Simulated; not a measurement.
```yaml
crystal:
  lattice:
    - [3.31285, 0.00000, 0.00000]
    - [-1.65642, 2.86901, 0.00000]
    - [0.00000, 0.00000, 27.10000]
  atoms:
    - { symbol: S, position: [0.66667, 0.33333, 0.32909] }
    - { symbol: Ta, position: [0.33333, 0.66667, 0.38708] }
    - { symbol: S, position: [0.66667, 0.33333, 0.44454] }
    - { symbol: S, position: [0.66667, 0.33333, 0.56485] }
    - { symbol: Ti, position: [0.33333, 0.66667, 0.61802] }
    - { symbol: S, position: [0.00000, 0.00000, 0.67191] }
```

Methods: PBE+D3(BJ) (plane waves to 420 eV, PAW); PBE (plane waves to 420 eV, PAW); r2SCAN (plane waves to 500 eV, PAW). Geometries and values that name no level are of the first. Spin–orbit coupling is left out; the runs are not spin-polarised. Its k-point mesh 15×15×1, Fermi–Dirac width 0.05 eV. A dipole correction is on.

Q: Name the layers and their stacking, and give its binding.

A: TiS2 (1×1) on TaS2 (1×1), started at antiparallel, shifted by (1/3,2/3) (TaS2 trigonal-prismatic (1H); TiS2 octahedral (1T); facing S atop S, which symmetry holds and which is mostly a maximum against sliding; layers strained to one cell).
```
Quantity                                                                                                           Result
--------------------------------------------------------------------------------------------------  ---------------------
step of the vacuum level across the stack (top less bottom)                                                      -0.14 eV
in-plane strain of TiS2 against the same sheet relaxed alone                                                       -1.8 %
interaction energy of the frozen layers                                                                      -24.0 meV/Å²
interaction energy without the D3 term at this geometry                                                       +4.0 meV/Å²
interaction energy at r2SCAN, without a dispersion term, at this geometry                                     +1.1 meV/Å²
spacing and interaction energy when relaxed at plain PBE (a flat surface, so the spacing is loose)  4.2 Å and -0.8 meV/Å²
work functions of the lower and upper faces                                                              5.96 and 5.82 eV
```
